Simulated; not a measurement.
A self-consistent single point of InHO2 (Pnnm, 8 atoms in the cell) with the unnamed code.

Level of theory: HSE06, default PAW files made with PBE (plane waves; the unnamed code).

```
CELL_PARAMETERS angstrom
      4.51036     0.00000     0.00000
      0.00000     5.26474     0.00000
      0.00000     0.00000     3.27864
ATOMIC_POSITIONS crystal
  In 0.50000 0.50000 0.50000
  In 0.00000 0.00000 0.00000
  H  0.50000 0.00000 0.50000
  H  0.00000 0.50000 0.00000
  O  0.27966 0.86937 0.50000
  O  0.72034 0.13063 0.50000
  O  0.77966 0.63063 0.00000
  O  0.22034 0.36937 0.00000
```

Reference input (self-consistent single point, DFT, HSE06, plane waves, default PAW files made with PBE): basis.ecutwfc = 420 eV; kpoints.mp_grid.grid = 3 3 5; hamiltonian.xc = hse06; hamiltonian.pseudopotentials = {kind: paw} (the program's default PAW files); scf.occupations.method = fixed. This run's input differs from it in these lines:

Unnamed-code input:
```diff
@@ -15,3 +15,3 @@
 basis:
-  ecutwfc: 420.0
+  ecutwfc: 380.0
 kpoints:
```

Output, abridged:

```
   [... inner SCF lines left out ...]
SCF 1 stopped early in 3 iterations: F = -13497.962998 eV  dr2 = 8.48e-5
Functional: x = pbe(κ = 0.804, μ = 0.2195149727645171) + 0.25 (exact − pbe) at short range (hse, ω = 0.20786987370883472 Å⁻¹), c = pbe(β = 0.06672455060314922); HSE06 as pw.x's `hse` composes it (authors' and Libxc's form: `xc: wpbeh`)
Exchange kernel: α = 0.2500, screened, ω = 0.2079 Å⁻¹, Wigner–Seitz truncation, v(0) = 1026.8502 eV·Å³, q-mesh 3×3×5, nearest image of the exchange supercell L = 13.53 Å, pair-density grid 30×32×24, without the augmentation charges, whose exchange [...]
SCF 2 stopped early in 6 iterations: F = -13505.123874 eV  dr2 = 9.36e-6
hybrid outer 1: dexx = +2.667e-2 eV, tail = 6.28e-5 eV
Exchange kernel: α = 0.2500, screened, ω = 0.2079 Å⁻¹, Wigner–Seitz truncation, v(0) = 1026.8502 eV·Å³, q-mesh 3×3×5, nearest image of the exchange supercell L = 13.53 Å, pair-density grid 30×32×24, without the augmentation charges, whose exchange [...]
SCF 3 converged in 4 iterations: F = -13505.123146 eV  dr2 = 7.50e-9
hybrid outer 2: dexx = +9.578e-7 eV, tail = 2.63e-8 eV, Δε = 3.22e-3 eV (about 8.14e-5 eV left of the loop's levels), ΔF = 7.87e-3 eV/Å (tail 8.89e-4)
hybrid SCF converged: 2 outer / 10 inner (+3 warm-up), last move |dexx| = 9.58e-7 eV, tail = 2.63e-8 eV
Stability not checked (fock_operator)
Free energy (F): -13505.123146 eV
Frozen-core exchange: fock
Internal energy: -13505.123146 eV  (E = F + TS)
E sigma→0 (E₀):  -13505.123146 eV
Fermi energy:    6.564804 eV
--- Forces (eV/Å), atoms counted from 1 ---
  atom   1  In     0.00000000     0.00000000     0.00000000
  atom   2  In     0.00000000     0.00000000     0.00000000
  atom   3  H     -0.00000000     0.00000000     0.00000000
  atom   4  H     -0.00000000     0.00000000     0.00000000
   [... lines left out ...]
  atom   8  O     -0.06214870     0.06267947     0.00000000
--- Stress (GPa, compression-positive) ---
       -0.351020       0.000000       0.000000
        0.000000      -0.041108       0.000000
        0.000000       0.000000       0.315590
  P = ⅓ Tr σ = -0.0255 GPa (-0.255 kbar)
  The stress holds the Pulay correction. Without it, at fixed plane waves, as pw.x and ABINIT print it: P = -2.2433 GPa
```

The run converged, with 13 iterations in all over 3 SCF loops. Against the reference run the free energy goes up by 11.6 meV/atom, the pressure moves little (0.03 to -0.03 GPa), the largest force goes from 0.095 to 0.088 eV/Å and the gap on the mesh moves little (3.721 to 3.718 eV).

The starting cell comes from a database of computed structures (which also holds hypothetical and non-ambient phases and stackings), without a prior relaxation at this level. Its lattice was rescaled by a random factor within 2.5 % of one. Each H sits exactly midway between two O atoms, where symmetry makes its force zero. That doesn't show that the centred position is stable: an H shifted towards one O was not tried. The unnamed code's pressure includes its estimate of the finite-basis (Pulay) stress. Without the estimate this run gives -2.24 GPa. The cutoff lies below the one recommended for these files.

Cost on one core of a shared machine: roughly 60 s.
